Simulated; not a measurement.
Sn: response to strain

Consider Sn in the diamond structure (space group Fd-3m, No. 227; a = 6.540 Å; relaxed with 0.1 eV smearing). Axes: x, y, z lie along the cube axes.

Strains are applied to the cell and any free atomic positions relax; under biaxial strain the out-of-plane vector relaxes too.

The values are results of PBEsol, no SOC, not measurements.

Notes on the quantities. in-plane stress: mean in-plane stress (compression positive).

| change | in-plane stress | shortest interatomic distance | ratio −ε⊥/ε∥ |
|---|---|---|---|
| base | – | 2.832 Å | – |
| biaxial strain −2.50 %, plane normal [001], relaxed out of plane | +1.7 GPa | 2.810 Å | 1.02 |
| biaxial strain −1.50 %, plane normal [001], relaxed out of plane | +1.0 GPa | 2.818 Å | 1.02 |
| biaxial strain −1.00 %, plane normal [001], relaxed out of plane | +0.6 GPa | 2.823 Å | 1.03 |
| biaxial strain −0.50 %, plane normal [001], relaxed out of plane | … | … | – |
| biaxial strain +0.50 %, plane normal [001], relaxed out of plane | -0.3 GPa | 2.837 Å | – |
| biaxial strain +1.50 %, plane normal [001], relaxed out of plane | -0.9 GPa | 2.846 Å | 1.02 |
| biaxial strain +2.00 %, plane normal [001], relaxed out of plane | -1.1 GPa | 2.851 Å | 1.01 |
| biaxial strain +2.50 %, plane normal [001], relaxed out of plane | -1.4 GPa | 2.856 Å | 1.02 |
| biaxial strain +3.00 %, plane normal [001], relaxed out of plane | -1.6 GPa | 2.861 Å | 1.03 |

Question: What belongs in the blanks?

Answer: 
- biaxial strain −0.50 %, plane normal [001], relaxed out of plane, in-plane stress: +0.3 GPa
- biaxial strain −0.50 %, plane normal [001], relaxed out of plane, shortest interatomic distance: 2.828 Å

Whether these cells are dynamically stable was not tested.
